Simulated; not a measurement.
Start from HfO2 in the fluorite structure (space group Fm-3m, No. 225).

```
HfO2
1.0
    0.00000     2.52190     2.52190
    2.52190     0.00000     2.52190
    2.52190     2.52190     0.00000
Hf O
1 2
Direct
  0.00000   0.00000   0.00000
  0.25000   0.25000   0.25000
  0.75000   0.75000   0.75000
```

The other end (x = 1) is ZrO2 in the fluorite structure (space group Fm-3m, No. 225): 10.82 Å³/atom, gap 3.33 eV; this end may not be an ambient phase.

Level of theory: DFT with PBEsol, PAW potentials and a 420 eV plane-wave cutoff, no spin-orbit coupling.

Base values:

| Property | Result |
|---|---|
| Band gap | 3.69 eV |

One thing is altered: Zr replaces 33.3 % of the Hf, ordered in a cell of 9 atoms (starting symmetry I4/mmm) and fully relaxed.

Starting cell:

```
CELL_PARAMETERS angstrom
      0.00000    -2.52529    -2.52529
      0.00000    -2.52529     2.52529
     -7.57587     2.52529     0.00000
ATOMIC_POSITIONS crystal
  Hf 0.00000 0.00000 0.00000
  Hf 0.33333 0.33333 0.66667
  Zr 0.66667 0.66667 0.33333
  O  0.41667 0.91667 0.83333
  O  0.75000 0.25000 0.50000
  O  0.08333 0.58333 0.16667
  O  0.25000 0.75000 0.50000
  O  0.58333 0.08333 0.16667
  O  0.91667 0.41667 0.83333
```

**Question.** Estimate the effect on the band gap and gap character.

**Answer.** The band gap falls by 0.21 eV, from 3.69 eV to 3.48 eV; the gap character (in this cell's own zone, which can be folded) is indirect, X → Γ.

These are small ordered cells, not random alloys; other orderings at the same x differ. Spin-orbit coupling, missing from the scalar runs, can matter with Hf. Whether these cells are dynamically stable was not tested. This is not the structure that HfO2 has at room temperature and ambient pressure. This is not the structure that ZrO2 has at room temperature and ambient pressure. Labels are those of the standard path for the cell's own space group.
